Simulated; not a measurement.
Step 2 of the relaxation of Cr on the W site in monolayer 1H WSe2, charge 0: positions (Å) and forces (eV/Å). All values below come from PBE, PAW (plane waves to 420 eV). 3×3×1 Γ-centred k-points, no spin polarisation. The relaxation began from host sites, with small random moves.

```
48
Lattice="13.2809 0.0000 0.0000 -6.6404 11.5016 0.0000 0.0000 0.0000 20.0000" Properties=species:S:1:pos:R:3:forces:R:3 pbc="T T T"
Cr    -0.0035     1.9254    10.0106    0.4342   -0.1763   -0.1817
Se     1.5806     1.0161    11.6403    0.2003    0.0040    0.0518
Se     1.5869     1.0381     8.3615    0.1994   -0.2969    0.3663
W     -1.6976     4.7375     9.9856    0.8062    0.9711    0.4466
Se     0.0413     3.7797    11.5930   -0.4284   -0.0104    0.3438
Se     0.0431     3.7555     8.4350   -0.7002   -0.1082   -1.1046
W     -3.3104     7.6710    10.0028   -0.3112   -0.2059   -0.0638
Se    -1.6469     6.6905    11.6669   -0.0645   -0.1534   -0.0673
Se    -1.6582     6.6954     8.3257   -0.0251   -0.1375   -0.0595
W     -5.0099    10.5757    10.0216    0.5634   -0.1777   -0.7354
Se    -3.3173     9.5844    11.6707   -0.1100    0.1430    0.1242
Se    -3.3309     9.5857     8.3283   -0.0520    0.2220    0.1618
W      3.3164     1.9559    10.0230   -0.1070   -0.6723   -0.7140
Se     4.9635     0.9645    11.6762    0.0803   -0.0672    0.1096
Se     4.9745     0.9580     8.3154   -0.1634    0.0225    0.2148
W      1.6910     4.7667     9.9575    0.0481    0.9357    0.9405
Se     3.3073     3.8333    11.6713    0.2434    0.2758    0.2536
Se     3.3210     3.8468     8.3085    0.3363   -0.2408   -0.2678
W     -0.0009     7.6668     9.9893    0.1399   -0.0811    0.0983
Se     1.6610     6.6900    11.6712   -0.0681   -0.0305   -0.1958
Se     1.6704     6.7166     8.3107   -0.1306   -0.0485   -0.0476
W     -1.6532    10.5402    10.0065   -0.1525    0.1491   -0.2118
Se     0.0080     9.5781    11.6778   -0.0635   -0.0262    0.0155
Se     0.0039     9.5966     8.3186   -0.0625   -0.1141   -0.0408
W      6.6299     1.9158     9.9982    0.0851    0.0767    0.1377
Se     8.2954     0.9497    11.6772    0.1171    0.0815   -0.0483
Se     8.3085     0.9655     8.3377   -0.1153   -0.1540   -0.3169
W      4.9885     4.7914     9.9903   -0.3445    0.0215    0.1760
Se     6.6300     3.8412    11.6785    0.1225   -0.0816   -0.0445
Se     6.6366     3.8286     8.3228    0.0697    0.0121   -0.1320
W      3.3128     7.6774     9.9991    0.1748   -0.1844   -0.0295
Se     4.9824     6.7105    11.6751   -0.1424   -0.0353    0.0187
Se     4.9702     6.7032     8.3153    0.0447    0.1363    0.0531
W      1.6578    10.5392     9.9968    0.0771    0.0463    0.0381
Se     3.3077     9.5864    11.6777   -0.0540   -0.0803    0.3319
Se     3.3313     9.5975     8.3231   -0.0450   -0.0616   -0.0133
W      9.9683     1.8977     9.9813   -0.2089    0.3457    0.6179
Se    11.7143     0.9908    11.5785   -0.4020   -0.0912    0.6965
Se    11.6977     0.9593     8.4109   -0.0545   -0.0861   -0.3252
W      8.2935     4.7997     9.9923   -0.0132   -0.1637    0.2045
Se     9.9490     3.8325    11.6729   -0.0774   -0.2837    0.0790
Se     9.9518     3.8227     8.3348   -0.1422   -0.1562   -0.5526
W      6.6282     7.6669    10.0032    0.2454    0.0965   -0.2810
Se     8.2923     6.7111    11.6791    0.1088    0.0523   -0.0546
Se     8.2950     6.7176     8.3202    0.0604    0.0462    0.0556
W      4.9912    10.4906    10.0400   -0.1485    0.6278   -0.9542
Se     6.6511     9.5923    11.6641    0.0383   -0.2988    0.6994
Se     6.6429     9.5899     8.3138   -0.0084   -0.0421    0.2067
```

The cell's energy here lies 0.29 eV above the relaxed end, reached after 5 steps.
